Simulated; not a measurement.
**Effect of biaxial strain −1.50 %, plane normal [001], relaxed out of plane on BeTe**

Base system: BeTe in the zinc blende structure (space group F-43m, No. 216; a = 5.6635 Å). Axes: x, y, z lie along the cube axes.

The change: biaxial strain −1.50 %, plane normal [001], relaxed out of plane (Cartesian); in-plane vectors clamped, the third vector and the atoms free.

Level of theory: PBE, no spin-orbit coupling. k-mesh 10×10×10 (Γ-centred); smearing 0.05 eV (Fermi–Dirac).

```json
[
 {"quantity": "volume per atom", "base": "22.71 Å³", "changed": "22.28 Å³", "shift": "-0.43 Å³"},
 {"quantity": "space group", "base": "F-43m (No. 216)", "changed": "I-4m2 (No. 119)", "shift": "–"},
 {"quantity": "energy relative to the base (free energy F)", "base": "0 meV/atom", "changed": "+3.5 meV/atom", "shift": "+3.5 meV/atom"},
 {"quantity": "pressure (mean of the normal stresses, compression positive)", "base": "0.01 GPa", "changed": "1.12 GPa", "shift": "+1.11 GPa"},
 {"quantity": "band gap", "base": "2.03 eV", "changed": "1.87 eV", "shift": "-0.154 eV"},
 {"quantity": "gap character", "base": "–", "changed": "indirect, Γ → X", "shift": "–"},
 {"quantity": "smallest direct gap", "base": "3.64 eV", "changed": "3.56 eV", "shift": "-0.08 eV"},
 {"quantity": "electron mass", "base": "1.9 mₑ along k, 0.26 mₑ across (at X)", "changed": "1.8 mₑ along k, 0.26 mₑ across (at X)", "shift": "–"},
 {"quantity": "valence-band top at Γ (three highest levels, from the VBM)", "base": "0.00, 0.00, 0.00 eV", "changed": "0.00, 0.00, -0.15 eV", "shift": "–"},
 {"quantity": "valley order (the lowest conduction-band minima on the path, energy above the VBM, named in the base's zone)", "base": "X along ⟨100⟩ 2.03 eV; L along ⟨111⟩ 3.04 eV", "changed": "X along [010] 1.87 eV; X along [001] 2.06 eV; L along [111] 3.02 eV", "shift": "–"},
 {"quantity": "out-of-plane strain", "base": "–", "changed": "+1.13 %", "shift": "–"},
 {"quantity": "ratio −ε⊥/ε∥", "base": "–", "changed": "0.75", "shift": "–"}
]
```

Final structure (turned so that z lies along the plane normal):

```xyz
2
Lattice="3.9446 0.0000 0.0000 0.0000 3.9446 0.0000 1.9723 -1.9723 2.8637" Properties=species:S:1:pos:R:3 pbc="T T T"
Be     0.0000     0.0000     0.0000
Te     3.9446     1.9723     1.4318
```

With Te present, leaving out spin-orbit coupling can change the band edges. Effective masses come from finite differences of ±0.01 Å⁻¹. Along k means along the line from Γ to the band edge. No phonon test of stability was made. k-point labels follow each cell's own Brillouin zone.
